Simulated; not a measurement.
By PBEsol, the system below comes out a metal.

The ballistic (Sharvin) conductance counts the channels at the Fermi level: G/A = (e²/h) × channels of both spins per area.

Here is the system:

```
CELL_PARAMETERS angstrom
      2.76639     0.00000     0.00000
     -1.38320     2.39576     0.00000
      0.00000     0.00000     8.93885
ATOMIC_POSITIONS crystal
  Re 0.00000 0.00000 0.00000
  Re 0.00000 0.00000 0.50000
  Re 0.33333 0.66667 0.25000
  Re 0.66667 0.33333 0.75000
```

The cell is taken as given; by PBEsol it stands under a pressure of -6.8 GPa.

The current flows along the normal of the first two printed cell vectors, the (001) plane of the conventional cell. No spin-orbit coupling; the value is a mean over 0.1 eV about the Fermi level.

### Question
Give the ballistic conductance per area that PBEsol yields.

### Answer
1.00 × 10¹⁵ S/m² for both spins.
